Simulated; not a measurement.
## GaN: element substitutions

Consider GaN in the wurtzite structure (space group P6_3mc, No. 186; a = 3.2186 Å, c = 5.2435 Å).

Each row replaces one element on all its sites; cell and atoms are relaxed.

All numbers come from PBE (plane waves to 420 eV, PAW, no spin-orbit coupling), earlier PAW set.

```json
[
 {"variant": "base", "shortest interatomic distance": "1.967 Å", "band gap": "1.71 eV"},
 {"variant": "N → B", "shortest interatomic distance": "2.140 Å", "band gap": "zero"},
 {"variant": "Ga → Al", "shortest interatomic distance": "1.902 Å", "band gap": "4.04 eV"},
 {"variant": "Ga → B", "shortest interatomic distance": "1.567 Å", "band gap": "5.22 eV"}
]
```

No phonon test of stability was made. As relaxed here, GaB is a hypothetical phase, not in the database extracts checked. The final runs are not spin-polarised. GaB (to P6_3/mmc) changed shape or symmetry markedly on relaxing and may have left the parent's structure type.

The program is a code for electronic structure.
